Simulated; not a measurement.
Time series of an NVE run of CdTe (zinc blende), cell Cd32Te32, begun in the crystal structure [in the run: it stayed crystalline; density 5.34 g/cm³, volume +10 % from the start crystal's]. Calculation: PBE, large-core Te (plane waves, PAW). Free energies are counted from the first row's. On the run's last frame a denser k-mesh moved the forces by 0.016 eV/Å rms, the static pressure by -0.19 GPa and the free energy by -29 meV/atom, which is about how far such values are converged.

```csv
t (fs),F − F0 (eV),E_kin (eV),P (GPa)
0.0,0.000,6.733,0.07
112.0,-0.087,6.819,0.11
224.0,-0.101,6.833,0.28
336.0,-0.071,6.803,-0.09
448.0,-0.787,7.517,0.40
560.0,-0.419,7.151,0.18
672.0,-0.157,6.889,0.14
784.0,-0.020,6.751,-0.05
896.0,-0.185,6.916,0.19
1008.0,-0.977,7.708,0.26
1120.0,-0.321,7.050,0.02
1232.0,-0.680,7.412,0.04
1344.0,-0.146,6.879,0.45
1456.0,0.462,6.268,0.10
1568.0,0.642,6.093,0.11
1680.0,0.203,6.529,0.18
1792.0,-0.830,7.562,0.11
1904.0,-0.095,6.827,0.43
2016.0,-0.712,7.442,-0.12
2128.0,-0.670,7.399,-0.02
2240.0,-0.219,6.949,0.18
2352.0,-0.710,7.441,0.39
2464.0,-0.469,7.200,0.58
2576.0,-0.842,7.572,0.13
2688.0,-0.586,7.316,-0.08
2800.0,0.785,5.946,0.44
2912.0,-0.535,7.267,0.11
3024.0,0.256,6.476,0.45
3136.0,-0.757,7.488,0.32
3248.0,-0.453,7.183,0.22
3360.0,-0.812,7.539,-0.34
3472.0,-1.224,7.953,0.26
3584.0,-0.696,7.427,0.30
```

**Question.** Estimate the mean temperature and pressure of the run and judge its energy conservation.

**Answer.** With 3N − 3 = 189 degrees of freedom, T = 2⟨E_kin⟩/((3N − 3)k_B) = 868 ± 4 K over all steps; mean pressure 0.18 ± 0.02 GPa; F + E_kin drifts by -0.01 meV/atom per ps, negligible against the thermal energy 3k_BT/2 of 112 meV/atom.
